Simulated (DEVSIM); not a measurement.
System: abrupt In0.49Ga0.51P p-n junction, at 250 K.

| layer (left to right) | material | thickness (μm) | Nd (cm⁻³) | Na (cm⁻³) | τn (s) | τp (s) |
|---|---|---|---|---|---|---|
| 1 | In0.49Ga0.51P | 0.570 | - | 3.1e16 | 1.4e-8 | 1.4e-8 |
| 2 | In0.49Ga0.51P | 260 | 1.5e15 | - | 1.4e-8 | 1.4e-8 |

Left contact: ohmic. Right contact: ohmic. Voltage is applied to the left contact. Recombination: SRH at mid-gap. Mobility is constant in doping.

This is a model device: material constants are rounded textbook-type values typed into the input, and sizes, dopings and lifetimes were drawn at random. Values at 300 K; Nc and Nv go as T^1.5, mobilities as T to minus their exponent, the gap by Varshni's rule with the affinity fixed.

```tsv
parameter	In0.49Ga0.51P
gap (eV)	1.89
affinity (eV)	4
permittivity	11.8
Nc (cm⁻³)	9e17
Nv (cm⁻³)	1.3e19
μn (cm²/Vs)	1500
μp (cm²/Vs)	80
T exponent of μn	1.66
T exponent of μp	2
Varshni α (eV/K)	0.0005
Varshni β (K)	250
```

Model (solved in DEVSIM): 1D drift-diffusion, Boltzmann statistics, complete ionisation; no tunnelling, impact ionisation, image-force lowering or self-heating.

The doping Nd of layer 2 was swept, all else fixed.

```csv
doping Nd of layer 2 (cm^-3),largest field in the device at zero bias (V/cm),potential step across the device at zero bias (V)
4.5e13,9400,1.578
1.5e14,11000,1.604
4.5e14,16000,1.627
1.5e15,27000,1.653
4.5e15,44000,1.677
1.5e16,72000,1.703
4.5e16,…,1.726
```

**Question.** What belongs in the gaps?

**Answer.** 
- 4.5e16, largest field in the device at zero bias (V/cm): 97000
